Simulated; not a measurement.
# A series of runs on Ga₂CuTe₄ (Fd-3m, 14 atoms in the cell)

```
Ga2CuTe4
1.0
    0.00000     5.56388     5.56388
    5.56388     0.00000     5.56388
    5.56388     5.56388     0.00000
Ga Cu Te
4 2 8
Cartesian
  1.39097   1.39097   1.39097
  1.39097   4.17291   4.17291
  4.17291   1.39097   4.17291
  4.17291   4.17291   1.39097
  8.34581   8.34581   8.34581
  5.56388   5.56388   5.56388
  4.03492   4.03492   4.03492
  4.03492   7.09283   7.09283
  7.09283   4.03492   7.09283
  7.09283   7.09283   4.03492
  9.87477   9.87477   9.87477
  9.87477   6.81686   6.81686
  6.81686   9.87477   6.81686
  6.81686   6.81686   9.87477
```

Base run A: PBE, self-consistent single point.

Its settings: kpoints.mp_grid.grid = 3 3 3; hamiltonian.xc = pbe; hamiltonian.pseudopotentials = {kind: paw} (the program's default PAW files); scf.occupations.method = cold; scf.occupations.width = 0.1 eV.

The starting cell was generated: these elements placed on a structure prototype, without a prior relaxation; it need not be a known phase or ordering of this composition. Spin polarisation is off. In the base run, with a pressure of about 10 GPa the cell is away from its equilibrium volume at this level. In the base run, forces exceed 1 eV/Å. The program's pressure includes its estimate of the finite-basis (Pulay) stress. The run gives no clean gap (levels at the Fermi energy touch, overlap or are partly filled at this smearing), which alone does not show that the compound is a metal.

ΔF is the free energy per atom less that of run A. 

Runs B and C started with moments on the Cu atoms but lost them: both ended in the same non-magnetic state as run A, so their ΔF is not the energy of a magnetic order.

| run | change | ΔF (meV/atom) | pressure (GPa) | largest force (eV/Å) |
|---|---|---|---|---|
| A | base | 0.00 | 10.37 | 2.710 |
| B | opposed starting moments; magnetization.spin_polarized: default → true | 0.00 | 10.37 | 2.710 |
| C | non-collinear run, moments along x; magnetization.noncollinear: default → true; spin_axis: default → 1 0 0 | 0.00 | 10.37 | 2.710 |

Run B against A: The free energy stays essentially unchanged (within 1 meV/atom), the pressure stays at 10.37 GPa and the largest force stays at 2.710 eV/Å.

Left out of this page: 4 runs of the series outside the window shown, repeating another row's setting, or not comparable.

Keys are those of the program.
